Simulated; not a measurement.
Worked example: self-consistent single point of GaAgS2 (I-42d, 8 atoms in the cell) in the unnamed code

Method of the run: PBE, PAW files (plane waves; the unnamed code).

Input as run:

Unnamed-code input:
```yaml
# GaAgS2
crystal:
  lattice:
    - [-2.72937000, 2.72937000, 5.37875300]
    - [2.72937000, -2.72937000, 5.37875300]
    - [2.72937000, 2.72937000, -5.37875300]
  atoms:
    - { symbol: Ag, position: [0.75000000, 0.25000000, 0.50000000] }
    - { symbol: Ag, position: [0.00000000, 0.00000000, 0.00000000] }
    - { symbol: Ga, position: [0.25000000, 0.75000000, 0.50000000] }
    - { symbol: Ga, position: [0.50000000, 0.50000000, 0.00000000] }
    - { symbol: S, position: [0.13240000, 0.12500000, 0.50740000] }
    - { symbol: S, position: [0.61760000, 0.62500000, 0.49260000] }
    - { symbol: S, position: [0.37500000, 0.86760000, 0.99260000] }
    - { symbol: S, position: [0.87500000, 0.38240000, 0.00740000] }
kpoints:
  mp_grid: { grid: [7, 7, 7] }
hamiltonian:
  xc: pbe
  pseudopotentials: { paw: { folder: ./paw }, kind: paw }
scf:
  occupations: { method: gaussian, width: 0.136 }
output:
  forces: true
  eigenvalues: true
  stress: true
```

Output, abridged:

```
WARN basis.ecutwfc = 420 eV, the default
WARN dft: RAYON_NUM_THREADS=1 ignored (pool sized by the plan → 1); use --threads N
Pseudopotentials: kind: paw
Pseudopotential: Ag, paw, valence charge 19
Pseudopotential: Ga, paw, valence charge 13
Pseudopotential: S, paw, valence charge 6
Crystal: 8 atoms, lattice volume = 160.275 Å³
Basis set: ecut = 420 eV, 3081 PW (Γ), exchange–correlation on 90×90×90 points (8 copies of the dense FFT grid, shifted against one another)
Bands: 53, of which v1, the nominal top of the filled ones, is band 44 counted from 1 (43 counted from 0)
Symmetry: 8 space group operations
Space group: I-42d (ITA 122), of the structure as read, at distance tolerance 5.4e-5 Å
k-points: 40 of 343 (time reversal used)
Initial density: superposition of atomic densities (chi_scale 0.1, normalization cell, long waves kept (reshape's long-wave potential 0.00 eV rms))
Initial wavefunctions: pseudopotential atomic-orbital guess
Eigensolver: davidson
Functional: x = pbe(κ = 0.804, μ = 0.2195149727645171), c = pbe(β = 0.06672455060314922)
SCF iter   1: F=—  HF=-26359.176214 eV  |F-HF|=—  |Δ(HF+E_count)|=         —  Δρ=4.02e-2  dr2=1.55e0  ethr=3.10e-3  ⟨swp⟩=6.8  Hψ=8517  notcnv=0
all-band conjugate gradients solve this SCF's bands
preconditioner: auto → Resta (q_TF=auto, 2.469 Å⁻¹)
SCF iter   2: F=—  HF=-26358.918812 eV  |F-HF|=—  |Δ(HF+E_count)|=   2.57e-1  Δρ=2.13e-2  dr2=4.34e-1  ethr=1.76e-3  ⟨swp⟩=2.0  Hψ=2633  notcnv=0  defer=117
SCF iter   3: F=—  HF=-26358.844683 eV  |F-HF|=—  |Δ(HF+E_count)|=   7.41e-2  Δρ=4.75e-3  dr2=3.19e-2  ethr=4.93e-4  ⟨swp⟩=2.1  Hψ=3073  notcnv=0  defer=117
SCF iter   4: F=—  HF=-26358.841250 eV  |F-HF|=—  |Δ(HF+E_count)|=   3.43e-3  Δρ=2.09e-3  dr2=7.83e-3  ethr=3.62e-5  ⟨swp⟩=2.0  Hψ=3530  notcnv=0  defer=117
SCF iter   5: F=—  HF=-26358.842663 eV  |F-HF|=—  |Δ(HF+E_count)|=   1.41e-3  Δρ=8.03e-4  dr2=1.27e-3  ethr=8.90e-6  ⟨swp⟩=2.0  Hψ=3412  notcnv=0  defer=117
SCF iter   6: F=—  HF=-26358.844009 eV  |F-HF|=—  |Δ(HF+E_count)|=   1.35e-3  Δρ=4.20e-4  dr2=2.31e-4  ethr=1.45e-6  ⟨swp⟩=2.0  Hψ=3421  notcnv=0  defer=117
SCF iter   7: F=—  HF=-26358.844016 eV  |F-HF|=—  |Δ(HF+E_count)|=   7.08e-6  Δρ=1.00e-4  dr2=1.48e-5  ethr=2.62e-7  ⟨swp⟩=2.0  Hψ=3660  notcnv=0  defer=117
SCF iter   8: F=—  HF=-26358.844147 eV  |F-HF|=—  |Δ(HF+E_count)|=   1.31e-4  Δρ=3.10e-5  dr2=1.62e-6  ethr=1.68e-8  ⟨swp⟩=2.0  Hψ=3561  notcnv=0  defer=140
SCF iter   9: F=-26358.844150 eV  HF=-26358.844150 eV  |F-HF|=3.76e-8  |Δ(HF+E_count)|=   3.04e-6  Δρ=4.61e-6  dr2=4.48e-8  ethr=1.14e-10  ⟨swp⟩=11.2  Hψ=11428  notcnv=0
SCF 1 converged in 9 iterations: F = -26358.844150 eV  dr2 = 4.48e-8
SCF converged after 9 iterations
Free energy (F): -26358.844150 eV
Harris-Foulkes:  -26358.844150 eV  (|F-HF|=3.76e-8)
Internal energy: -26358.844150 eV  (E = F + TS)
E sigma→0 (E₀):  -26358.844150 eV
Entropy (-TS):   -0.000001 eV (-0.000 meV/atom)
Fermi energy:    8.976728 eV
--- Per-component energies (eV) ---
  E_band       = -841.084263
  E_kinetic    = 1588.651508
  E_local      = -9850.626681  (includes V_loc(G=0)·N_el)
  E_nonlocal   = 18.469803
  E_hartree    = 5054.665874
  E_xc         = -801.795813
  E_vxc        = -847.552593  (∫ρ·V_xc dr)
  E_paw        = -14332.241331  (= ΣΔE_a)
  E_vpaw       = -1859.361713  (= ΣTr[D̂ρ^β])
  E_aug_tail   = 0.000327  (compensation charges beyond the density's cutoff)
  E_ewald      = -8035.967837
  E_smearing   = -0.000001  (= −TS)
  E_closure    = -0.000000  (closes the sum)
  Σ components = -26358.844150   (vs F -26358.844150, Δ=0.00e0)
--- Forces (eV/Å), atoms counted from 1 ---
  atom   1  Ag    -0.00000000    -0.00000000     0.00000000
  atom   2  Ag    -0.00000000     0.00000000     0.00000000
  atom   3  Ga     0.00000000     0.00000000    -0.00000000
  atom   4  Ga     0.00000000    -0.00000000    -0.00000000
  atom   5  S      0.00000000     1.51984390    -0.00000000
  atom   6  S      0.00000000    -1.51984390    -0.00000000
  atom   7  S     -1.51984390    -0.00000000     0.00000000
  atom   8  S      1.51984390     0.00000000    -0.00000000
  max |Σ_I F_I| component: 2.22e-16 eV/Å
--- Stress (GPa, compression-positive) ---
        8.084569       0.000000       0.000000
        0.000000       8.084569      -0.000000
        0.000000      -0.000000       7.161437
  P = ⅓ Tr σ = 7.7769 GPa (77.769 kbar)
  The stress holds the Pulay correction. Without it, at fixed plane waves, as pw.x and ABINIT print it: P = 7.7246 GPa
--- Band table (eV; the first three rows and the last of 40) ---
  k-point 0: bands = ["-82.6832", "-82.6830", "-46.1990", "-46.1966", "-46.1812", "-46.1812", "-46.1801", "-46.1801", "-6.6986", "-6.6986", "-6.6982", "-6.5169", "-6.4979", "-6.4979", "-6.4481", "-6.4355", "-6.4354", "-6.4163", "-5.7808", "-4.1034", [...]
  k-point 1: bands = ["-82.6832", "-82.6830", "-46.1989", "-46.1967", "-46.1811", "-46.1811", "-46.1802", "-46.1802", "-6.7041", "-6.7010", "-6.6919", "-6.5206", "-6.5137", "-6.4994", "-6.4465", "-6.4355", "-6.4341", "-6.4169", "-5.6550", "-4.1920", [...]
  k-point 2: bands = ["-82.6831", "-82.6831", "-46.1986", "-46.1971", "-46.1810", "-46.1810", "-46.1803", "-46.1803", "-6.7137", "-6.7061", "-6.6746", "-6.5596", "-6.5136", "-6.5030", "-6.4427", "-6.4356", "-6.4308", "-6.4189", "-5.3364", "-4.3970", [...]
  k-point 39: bands = ["-82.6831", "-82.6831", "-46.1979", "-46.1978", "-46.1814", "-46.1813", "-46.1800", "-46.1799", "-6.7081", "-6.7033", "-6.6402", "-6.6299", "-6.4909", "-6.4873", "-6.4488", "-6.4480", "-6.4197", "-6.4194", "-4.9975", [...]
```

The run converged in 9 iterations.

The starting cell was generated: these elements placed on a structure prototype, without a prior relaxation; it need not be a known phase or ordering of this composition. With a pressure of about 8 GPa the cell is away from its equilibrium volume at this level. Forces in this geometry exceed 1 eV/Å. The unnamed code's pressure includes its estimate of the finite-basis (Pulay) stress.

Cost on one core of a shared machine: roughly 30 s.
